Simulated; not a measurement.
Starting structure for Si on the 1x1 (111) surface of fcc Ag, one in a 2x2 cell, started at the site 'hollow Ag-Ag-Ag over Ag at depth 4.7 Å'.

```
CELL_PARAMETERS angstrom
      5.86677     0.00000     0.00000
     -2.93338     5.08077     0.00000
      0.00000     0.00000    26.50000
ATOMIC_POSITIONS crystal
  Ag 0.16667 0.33333 0.36572
  Ag 0.16667 0.83333 0.36572
  Ag 0.66667 0.33333 0.36572
  Ag 0.66667 0.83333 0.36572
  Ag 0.33333 0.16667 0.45551
  Ag 0.33333 0.66667 0.45551
  Ag 0.83333 0.16667 0.45551
  Ag 0.83333 0.66667 0.45551
  Ag 0.00000 0.00000 0.54449
  Ag 0.00000 0.50000 0.54449
  Ag 0.50000 0.00000 0.54449
  Ag 0.50000 0.50000 0.54449
  Ag 0.16667 0.33333 0.63428
  Ag 0.16667 0.83333 0.63428
  Ag 0.66667 0.33333 0.63428
  Ag 0.66667 0.83333 0.63428
  Si 0.33333 0.16667 0.71050
```

Method: PBE (plane waves to 420 eV, PAW).

Set-up: 17 atoms, 7.1 Å thick at the start under the adsorbate (thin: gaps and levels are the slab's own); mesh 6x6x1; 0.1 eV smearing; dipole correction on; 8 atoms held, the rest relaxed; start symmetry kept, larger cells not searched; spin-polarised, no spin-orbit, no U, no dispersion correction. Held atoms (counted from 1): 1, 2, 3, 4, 5, 6, 7, 8.

Task: Which atoms move most when this structure relaxes, how far, and what energy is gained?

Result: the energy falls by 0.21 eV. The run ends with a moment of 0.0 μB a cell. At the end it is bonded to 3 Ag. In PBE it is, or lies within 0.03 eV of, the lowest of the starts that converged. Moves over a fifth of the largest (Å, atoms counted from 1):

| atom | Δx | Δy | Δz |
|---|---|---|---|
| Si17 | 0.00 | 0.00 | -0.30 |
| Ag16 | 0.00 | 0.00 | 0.16 |

Path of the relaxation:

| step | E − E_final (eV) | largest force component (eV/Å) |
|---|---|---|
| 1 | 0.215 | 1.254 |
| 2 | 0.021 | 0.411 |
| 3 | 0.003 | 0.113 |
| 4 | 0.000 | 0.019 |
| 5 | 0.000 | 0.019 |
